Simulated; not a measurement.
Start from Ag₃SI in the anti-perovskite structure (space group Pm-3m, No. 221; a = 4.869 Å).

Perturbation: a hydrostatic pressure of 7.5 GPa.

Levels (PAW): PBEsol (420 eV, no spin-orbit coupling); PBEsol+SOC (420 eV, spin-orbit coupling included).

The geometry is relaxed with PBEsol.

- PBEsol gap character: direct at M
- PBEsol band gap: 0.70 eV
- PBEsol width of the top valence band: 2.09 eV

With PBEsol+SOC at the same geometry, the gap character remains direct at M; the band gap falls by 0.19 eV (0.70 eV → 0.51 eV); the width of the top valence band decreases by 0.08 eV (2.09 eV → 2.01 eV).

Single points use the geometry relaxed with PBEsol. The spin-orbit shifts are approximate. With I present, leaving out spin-orbit coupling can change the band edges. Load acts through the strain it causes; the cell is relaxed under it, while cubic symmetry holds all atoms on their ideal sites. In real Ag₃SI the Ag atoms sit off these sites, which can change the gap. No phonon test of stability was made. No other phases were tried under pressure.
